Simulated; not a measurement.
**LiNbO3 with two functionals, pressure 7.5 GPa**

The reference is LiNbO3 (space group R-3c, No. 167; a = 5.223 Å, c = 13.795 Å (hexagonal axes)).

(Cell as relaxed with PBE.)

Levels (PAW): PBE (420 eV, no spin-orbit coupling); r2SCAN (500 eV, without spin-orbit coupling).

Each level relaxes its own structure.

```
base                      PBE    r2SCAN
-------------------  --------  --------
volume per atom      10.86 Å³  10.62 Å³
lattice parameter a   5.223 Å   5.185 Å
band gap              2.50 eV   2.97 eV
```

Perturbation: a hydrostatic pressure of 7.5 GPa.

```csv
quantity,PBE,r2SCAN
band gap,2.65 eV,[?]
volume per atom,10.37 Å³,[?]
"valence-band top at Γ (three highest levels, from the VBM)","0.00, -0.18, -0.18 eV",[?]
```

### Question
Given the PBE results, estimate those of r2SCAN.

### Answer

- band gap, r2SCAN: 3.11 eV
- volume per atom, r2SCAN: 10.18 Å³
- valence-band top at Γ (three highest levels, from the VBM), r2SCAN: 0.00, -0.20, -0.20 eV

PBE's band gap lies 0.46 eV below r2SCAN's; PBE's volume per atom lies 0.19 Å³ above r2SCAN's (1.9 %). Neither level is exact; r2SCAN is the comparison here, not a measurement.

Load acts through the strain it causes; cell and atoms are relaxed under it. Stability against distortions was not tested. No other phases were tried under pressure.
